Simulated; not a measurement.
The parent structure is Yb in the fcc (Cu type) structure (space group Fm-3m, No. 225; a = 5.068 Å).

Method: PBEsol, no SOC.

Base values:

Lattice parameter a: 506.8 pm

One thing is altered: a hydrostatic pressure of 18 GPa.

**Question.** Predict the new lattice parameter a.

**Answer.** The lattice parameter a drops by 65.95 pm, from 506.8 pm to 440.9 pm.

The state of the 4f shell was not checked for lower solutions. Load acts through the strain it causes; cell and atoms are relaxed under it. Whether these cells are dynamically stable was not tested. No other phases were tried under pressure. Starting moments died away, wholly or in part, for the base; another magnetic solution may exist. All final runs are without spin polarisation.
